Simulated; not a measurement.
The Bader charge of Ca in a series of structures.

Cell A: Ca(BN)8 (C2/m), 17 atoms in the cell; this is a structure built by hand that this text hasn't matched to a measured one; metallic (partly filled levels) with PBE, k-point mesh 8×8×5 on the run's own vectors.
```
CELL_PARAMETERS angstrom
      4.36452    -2.52636    -0.30902
     -4.36452    -2.52636     0.30902
      0.54294     0.00000    -6.99343
ATOMIC_POSITIONS crystal
  B  0.06210 0.93790 0.97518
  N  0.72622 0.77703 0.98938
  N  0.94132 0.05868 0.58582
  B  0.60186 0.89526 0.62197
  B  0.55792 0.44208 0.98666
  N  0.22297 0.27378 0.98938
  N  0.43921 0.56079 0.59189
  B  0.10474 0.39814 0.62197
  B  0.56108 0.93605 0.94102
  N  0.22660 0.77340 0.97110
  N  0.44285 0.06041 0.57360
  B  0.10790 0.89210 0.57633
  B  0.06395 0.43892 0.94102
  N  0.72449 0.27551 0.97718
  N  0.93959 0.55715 0.57360
  B  0.60371 0.39629 0.58781
  Ca 0.83292 0.16708 0.28150
```

Cell B: Ca(BN)3 (P6₃/mcm), 14 atoms in the cell; this is a structure built by hand that this text hasn't matched to a measured one; metallic (partly filled levels) with PBE, k-point mesh 10×10×4 on the run's own vectors.
```
CELL_PARAMETERS angstrom
      0.00000     3.78922     2.18771
      0.00000    -3.78922     2.18771
      9.64126     0.00000     0.00000
ATOMIC_POSITIONS crystal
  B  0.00121 0.00121 0.00000
  N  0.99349 0.66429 0.00000
  N  0.99349 0.99349 0.50000
  B  0.00121 0.66429 0.50000
  B  0.32738 0.66429 0.00000
  N  0.33510 0.33510 0.00000
  N  0.33510 0.66429 0.50000
  B  0.32738 0.32738 0.50000
  B  0.66429 0.32738 0.00000
  N  0.66429 0.99349 0.00000
  N  0.66429 0.33510 0.50000
  B  0.66429 0.00121 0.50000
  Ca 0.66425 0.66425 0.25000
  Ca 0.66425 0.66425 0.75000
```

All numbers come from an electronic-structure code, plane waves with PAW, the program's default PAW set, cutoff 420 eV, 500 eV for r2SCAN. The structures are at rest with PBE+D3(BJ); other levels are single points on them. HSE06 runs on coarser k-point meshes. Some cells are metallic or hold partly filled levels, where a hybrid on a coarse mesh is less sure. Neutral cells; Fermi-Dirac smearing of at most 0.05 eV in the solids, energies taken to zero width. The lattices are those relaxed with PBE+D3(BJ), so at other levels the solids can be strained, which adds to the spread. Larger cells are relaxed on a coarser mesh till forces fall under 0.03 eV/Å, which some starts already meet. No structure search was made; lower ones may exist. A dispersion term ran beside these levels; it doesn't touch the electrons. Electrons of density maxima off the nuclei are shared among the atoms. Mean over the atoms, with the range where they differ; positive means electrons lost.

Problem. What does r2SCAN give for the Bader charge of Ca of each cell (e)?

Solution. 
```json
[
 {"cell": "A", "r2SCAN": "1.50"},
 {"cell": "B", "r2SCAN": "0.92"}
]
```

With r2SCAN the value of A exceeds that of B by 0.58 e.

Problem. And at the other levels?

Solution. 
| system | PBE | HSE06 |
|---|---|---|
| A | 1.46 | 1.53 |
| B | 0.94 | 0.94 |

With PBE the value of A exceeds that of B by 0.52 e. With HSE06 the value of A exceeds that of B by 0.59 e.
